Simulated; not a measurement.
## PtS2: pressure 7.5 GPa

Take PtS2 in the CdI2 type structure (space group P-3m1, No. 164; a = 3.5596 Å, c = 4.3843 Å; layered) as the base.

It is then changed as follows: a hydrostatic pressure of 7.5 GPa.

Computed with PBEsol-D3(BJ)/PAW, without spin-orbit coupling. Γ-centred 15×15×11 mesh, Fermi–Dirac width 0.05 eV.

The volume per atom drops by 1.11 Å³ (16.04 Å³ → 14.93 Å³) and the density goes up by 0.66 g/cm³ (8.95 g/cm³ → 9.61 g/cm³). The lattice parameter a shrinks by 0.039 Å (3.560 Å → 3.521 Å) and the c/a ratio shrinks by 0.047 (1.232 → 1.185). The shortest interatomic distance falls by 0.022 Å to 2.352 Å and the band gap remains zero.

Final structure:

```
PtS2
1.0
    3.52094     0.00000     0.00000
   -1.76047     3.04922     0.00000
    0.00000     0.00000     4.17127
Pt S
1 2
Direct
  0.00000   0.00000   0.00000
  0.33333   0.66667   0.28369
  0.66667   0.33333   0.71631
```

Cost of the whole job for the changed cell (relaxation, final SCF and bands): around 40 core-seconds (rough).

Load acts through the strain it causes; cell and atoms are relaxed under it. Stability against distortions was not tested. Competing high-pressure phases were not computed. The final runs are not spin-polarised. PBEsol-D3(BJ) binds the layers of PtS2 far too tightly: already without pressure, c is much shorter than in the real crystal, which is a semiconductor. The zero gap and the response to pressure given here belong to this collapsed layer spacing.
